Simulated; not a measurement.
BaNiF6 (space group R-3m, No. 166; non-magnetic; a cell from a computed database, its experimental status unchecked)

```
CELL_PARAMETERS angstrom
      3.65950     2.11281     2.30166
     -3.65950     2.11281     2.30166
      0.00000    -4.22563     2.30166
ATOMIC_POSITIONS crystal
  Ba 0.50000 0.50000 0.50000
  Ni 0.00000 0.00000 0.00000
  F  0.73281 0.73281 0.07124
  F  0.26719 0.26719 0.92876
  F  0.07124 0.73281 0.73281
  F  0.92876 0.26719 0.26719
  F  0.73281 0.07124 0.73281
  F  0.26719 0.92876 0.26719
```

Level of theory: PBEsol+U (U_eff on d states: Ni 6.20 eV), PAW, 420 eV (no spin-orbit coupling). k-mesh 7×7×7 (Γ-centred); smearing 0.05 eV (Fermi–Dirac).

```json
{
  "volume_per_atom": "13.35 Å³",
  "density": "4.82 g/cm³",
  "band_gap": "1.80 eV, direct at Γ",
  "total_energy": "-2058.768 eV/atom (σ→0; compares only within this code and set-up)"
}
```

Whether these cells are dynamically stable was not tested. Seeded moments were not kept for the base. All final runs are without spin polarisation. The U values are a database's picks, fitted on other projectors than the ortho-atomic ones used here.
